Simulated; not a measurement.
The starting structures come from a database of crystals and need not be the phases stable at ambient conditions.

By PBEsol, the system below comes out a metal.

A figure of merit of an interconnect metal is its ballistic conductance per area.

```yaml
crystal:
  lattice:
    - [4.11935, 0.00000, 0.00000]
    - [0.00000, 8.74381, 0.00000]
    - [0.00000, 4.37190, 2.52412]
  atoms:
    - { symbol: Co, position: [0.75000, 0.16309, 0.51073] }
    - { symbol: Co, position: [0.25000, 0.83691, 0.48927] }
    - { symbol: Co, position: [0.25000, 0.83691, 0.00000] }
    - { symbol: Co, position: [0.75000, 0.16309, 0.00000] }
    - { symbol: Co, position: [0.75000, 0.67382, 0.48927] }
    - { symbol: Co, position: [0.25000, 0.32618, 0.51073] }
    - { symbol: Mo, position: [0.75000, 0.66667, 0.00000] }
    - { symbol: Mo, position: [0.25000, 0.33333, 0.00000] }
```

Space group of this cell: P6_3/mmc. The cell is taken as given; by PBEsol its mean pressure is -6.9 GPa.

Converged moments: 0.37 μB on each Co and -0.13 μB on each Mo, 1.74 μB per cell in total.

The current flows along the normal of the first two printed cell vectors, the (110) plane of the conventional cell. No spin-orbit coupling; the value is a mean over 0.1 eV about the Fermi level. The run is spin-polarised; it started with the Co moments parallel and the Mo moments opposite to them, and this order was not compared with others.

**Question.** Estimate the ballistic conductance per area that PBEsol returns for this system.

**Answer.** 0.49 × 10¹⁵ S/m² for both spins, 0.17 from spin up and 0.32 from spin down (polarisation -29 %).
